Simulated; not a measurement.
Structures of equal composition on the (100) surface of rock-salt TiN: W on all Ti sites of the second plane; W on all Ti sites of the top plane. The slabs share one bottom face, and each structure is named by its start. These are constructed structures in small cells; real faces may alloy, dewet or reconstruct in larger ones, and not all known structures of the face are among them. Slabs of about 10 Å with all that they carry, Fermi-Dirac smearing of 0.1 eV. Bottom of the slabs: a bare face, its two planes held. Relaxed from the named starts with such symmetry as they have, on meshes of like density; energies extrapolated to zero smearing; no spin-orbit coupling, no U. Spin-polarised runs, if any, are marked in brackets, and their order is one that fits the cell; the others ran without spin.

Host crystal: rock-salt TiN, a metal or without a clear band gap (PBE).

Level of theory: r2SCAN, at the PBE geometry (plane waves to 500 eV, PAW).

### Question
Order them by energy per 1x1 cell (lowest first) at the level r2SCAN, at the PBE geometry.

### Answer
W on all Ti sites of the top plane (0.000 eV), W on all Ti sites of the second plane (0.234 eV)
